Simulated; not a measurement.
**TiAl₃ under load (space group I4/mmm): band-structure transport figures**

Input:

```
CELL_PARAMETERS angstrom
     -1.91566     1.91566     4.26648
      1.91566    -1.91566     4.26648
      1.91566     1.91566    -4.26648
ATOMIC_POSITIONS crystal
  Ti 0.00000 0.00000 0.00000
  Al 0.50000 0.50000 0.00000
  Al 0.75000 0.25000 0.50000
  Al 0.25000 0.75000 0.50000
```

Method: PBEsol, rigid bands (plane waves, PAW, scalar-relativistic). Condition of this run: biaxial stress xx = yy = -1 GPa (compression positive) (the target of the relaxation). How the cell was made: cell and atoms relaxed with PBEsol, then loaded as said.

| Item | Value |
|---|---|
| density of states at the Fermi level | 1.73 states/(eV·cell), both spins |
| bare Sommerfeld coefficient | 1.02 mJ/(mol of atoms·K²) |
| Drude plasma energy | 4.3 (x), 4.3 (y), 4.0 (z) eV |
| root-mean-square Fermi velocity | 5.0e5 m/s |
| resistivity times τ | 26 (x), 26 (y), 31 (z) ×10⁻²² Ω·m·s |

A metal at this level (no band gap); rigid bands, thermally averaged at 300 K, both spins. Spin-orbit coupling is left out. τ is one relaxation time for all states.

Computed structure with no diffraction record at hand here (it may be known, metastable or hypothetical): TiAl3 under load (space group I4/mmm).
